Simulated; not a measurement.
Subject: the energy of configuration A over configuration B. The value is E(A) − E(B).

Cell A: a sheet of composition C44H18, 62 atoms, hexagonal cell of 17.32 Å (259.8 Å²), symmetry P6/mmm, 0.0 Å thick under 16 Å of vacuum, in-plane vectors held at the given values, so it may be strained; planes from bottom to top: C44H18, all atoms in one plane; a model cell; spin state with PBE: antiferromagnetic, from starting site moments of ±0.25 μB, net moment 0.0 μB a cell, k-point mesh 2×2×1.
```xyz
62
Lattice="17.3205 0.0000 0.0000 8.6603 15.0000 0.0000 0.0000 0.0000 16.0000" Properties=species:S:1:pos:R:3 pbc="T T T"
C      7.4317    12.8637     8.0000
C     24.7540    14.2917     8.0000
C     14.8562     0.0042     8.0000
C     22.3082    14.2700     8.0000
C     22.2909    12.8697     8.0000
C     23.5123    12.1844     8.0000
C      0.0000     0.0000     8.0000
C     17.3205     1.4165     8.0000
C     16.0847     2.1321     8.0000
C     14.8751     1.4118     8.0000
C      9.8888    12.8637     8.0000
C      9.8870    14.2917     8.0000
C      8.6603    12.1763     8.0000
C      1.2358     2.1321     8.0000
C     18.5246     3.5456     8.0000
C     17.3205     4.2607     8.0000
C     16.1164     3.5456     8.0000
C      2.4643     0.0042     8.0000
C      2.4454     1.4118     8.0000
C     12.3501    12.8697     8.0000
C     12.3329    14.2700     8.0000
C     11.1287    12.1844     8.0000
H     21.3815    14.8400     8.0000
H     23.5426    11.0970     8.0000
H     13.9295     1.9578     8.0000
H      8.6603    11.0844     8.0000
H     19.4815     4.0631     8.0000
H     15.1595     4.0631     8.0000
H      3.3910     1.9578     8.0000
H     13.2595    14.8400     8.0000
H     11.0985    11.0970     8.0000
C     18.5490    12.1363     8.0000
C     18.5473    10.7083     8.0000
C     19.7849     9.9958     8.0000
C     20.9931    10.7300     8.0000
C     21.0104    12.1303     8.0000
C     19.7890    12.8156     8.0000
C     17.3205    10.0000     8.0000
C     17.3205     8.5835     8.0000
C     18.5563     7.8679     8.0000
C     19.7659     8.5882     8.0000
C     16.0920    12.1363     8.0000
C     16.0937    10.7083     8.0000
C     17.3205    12.8237     8.0000
C     16.0847     7.8679     8.0000
C     16.1164     6.4544     8.0000
C     17.3205     5.7393     8.0000
C     18.5246     6.4544     8.0000
C     14.8562     9.9958     8.0000
C     14.8751     8.5882     8.0000
C     13.6306    12.1303     8.0000
C     13.6479    10.7300     8.0000
C     14.8520    12.8156     8.0000
H     21.9197    10.1600     8.0000
H     19.7587    13.9030     8.0000
H     20.7115     8.0422     8.0000
H     17.3205    13.9156     8.0000
H     15.1595     5.9369     8.0000
H     19.4815     5.9369     8.0000
H     13.9295     8.0422     8.0000
H     12.7213    10.1600     8.0000
H     14.8823    13.9030     8.0000
```

Cell B: a sheet of composition C44H18, 62 atoms, hexagonal cell of 17.32 Å (259.8 Å²), symmetry P6/mmm, 0.0 Å thick under 16 Å of vacuum, in-plane vectors held at the given values, so it may be strained; planes from bottom to top: C44H18, all atoms in one plane; a model cell; spin state with PBE: run without spin, k-point mesh 2×2×1.
```xyz
62
Lattice="17.3205 0.0000 0.0000 8.6603 15.0000 0.0000 0.0000 0.0000 16.0000" Properties=species:S:1:pos:R:3 pbc="T T T"
C      7.4317    12.8630     8.0000
C     24.7536    14.2915     8.0000
C     14.8556     0.0045     8.0000
C     22.3056    14.2692     8.0000
C     22.2907    12.8695     8.0000
C     23.5103    12.1826     8.0000
C      0.0000     0.0000     8.0000
C     17.3205     1.4170     8.0000
C     16.0841     2.1324     8.0000
C     14.8761     1.4113     8.0000
C      9.8888    12.8630     8.0000
C      9.8874    14.2915     8.0000
C      8.6603    12.1774     8.0000
C      1.2364     2.1324     8.0000
C     18.5252     3.5482     8.0000
C     17.3205     4.2610     8.0000
C     16.1158     3.5482     8.0000
C      2.4649     0.0045     8.0000
C      2.4444     1.4113     8.0000
C     12.3503    12.8695     8.0000
C     12.3354    14.2692     8.0000
C     11.1307    12.1826     8.0000
H     21.3785    14.8378     8.0000
H     23.5392    11.0954     8.0000
H     13.9304     1.9573     8.0000
H      8.6603    11.0854     8.0000
H     19.4812     4.0668     8.0000
H     15.1598     4.0668     8.0000
H      3.3901     1.9573     8.0000
H     13.2626    14.8378     8.0000
H     11.1019    11.0954     8.0000
C     18.5490    12.1370     8.0000
C     18.5477    10.7085     8.0000
C     19.7854     9.9955     8.0000
C     20.9957    10.7308     8.0000
C     21.0106    12.1305     8.0000
C     19.7910    12.8174     8.0000
C     17.3205    10.0000     8.0000
C     17.3205     8.5830     8.0000
C     18.5569     7.8676     8.0000
C     19.7649     8.5887     8.0000
C     16.0920    12.1370     8.0000
C     16.0933    10.7085     8.0000
C     17.3205    12.8226     8.0000
C     16.0841     7.8676     8.0000
C     16.1158     6.4518     8.0000
C     17.3205     5.7390     8.0000
C     18.5252     6.4518     8.0000
C     14.8556     9.9955     8.0000
C     14.8761     8.5887     8.0000
C     13.6304    12.1305     8.0000
C     13.6453    10.7308     8.0000
C     14.8500    12.8174     8.0000
H     21.9228    10.1622     8.0000
H     19.7621    13.9046     8.0000
H     20.7106     8.0427     8.0000
H     17.3205    13.9146     8.0000
H     15.1598     5.9332     8.0000
H     19.4812     5.9332     8.0000
H     13.9304     8.0427     8.0000
H     12.7182    10.1622     8.0000
H     14.8789    13.9046     8.0000
```

Computed with an electronic-structure code (plane waves, PAW), the program's default PAW set, cutoff 420 eV, 500 eV for r2SCAN. The structures are at rest with PBE, within the held lattices; other levels are single points on them. HSE06 runs on a 1×1×1 k-point mesh, mended by the PBE difference between the two meshes. Neutral cells; Fermi-Dirac smearing of at most 0.05 eV in the solids, energies taken to zero width. The lattices are those relaxed with PBE or held as stated, so at other levels the solids can be strained, which adds to the spread. Larger cells are relaxed from a start prepared with the learned potential CHGNet, on a coarser mesh till forces fall under 0.03 eV/Å, which some starts already meet. A dispersion term (D3(BJ), or D4 for r2SCAN) was computed beside these levels and is taken off wherever the name lacks it. No zero-point or thermal terms. The structures are the rest points that the relaxations reached, not proven lowest. Spin states are those reached from the starting moments, not proven ground states. A and B are the same sheet with nearly the same positions, so the value is mainly what antiferromagnetic order gains over the state without spin. Cell A has symmetry P6/mmm and got no random move, so less symmetric positions, which may lie lower, weren't tried. Cell B has symmetry P6/mmm and got no random move, so less symmetric positions, which may lie lower, weren't tried.

What value does PBE give?

-0.30 eV for A less B, so A lies lower.

What do the other levels give, and how wide is the spread?


```
Method  value (eV)  less PBE
------  ----------  --------
r2SCAN       -1.00     -0.70
HSE06        -1.12     -0.82
```

The levels span 0.82 eV, from HSE06 (-1.12) to PBE (-0.30).

The program is a quantum-chemistry and plane-wave code.
